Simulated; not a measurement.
Consider O vacancy in theta Al2O3, neutral cell. The step: a nearby O atom hops onto the vacant site; the atom moves 2.96 Å along (0.00, -1.01, 0.00) of the unit cell; the moving atom starts with neighbours Al at 1.78, 2 Al at 1.88 Å and ends with Al at 1.78, 2 Al at 1.88 Å. DFT values are from the program (plane-wave PAW, 420 eV unless said) in a cell of 120 host sites, spin-restricted, static, with no finite-size correction. The host's phase is taken as given; its stability against other phases was not computed. The charge state is imposed; whether it is stable for some Fermi level was not computed. Forms of the defect that were not tried may lie lower. The start lies 0.29 eV above the lowest site run (PBE). For the PBE band: the saddle point's order was not checked, and it lies on a symmetry element of the cell, where a band can be held.

```
Level                                                              Forward barrier (eV)  Cost of the band or of the saddle's single point
-----------------------------------------------------------------  --------------------  ------------------------------------------------
CHGNet universal potential (has no charge state), its own band                     1.02                                                 -
PBE, the Γ point alone, band relaxed                                               2.79            about 20 core-minutes (a rough figure)
PBE, a 2×2×2 k-point mesh shifted by half a step, same geometries                  3.13             about 5 core-minutes (a rough figure)
r2SCAN at 500 eV, the Γ point alone, same geometries                                  …                          roughly 100 core-seconds
```

Q: Some entries are withheld; supply them.

A: 
- r2SCAN at 500 eV, the Γ point alone, same geometries, Forward barrier (eV): 3.11

The program is a code for electronic structure.
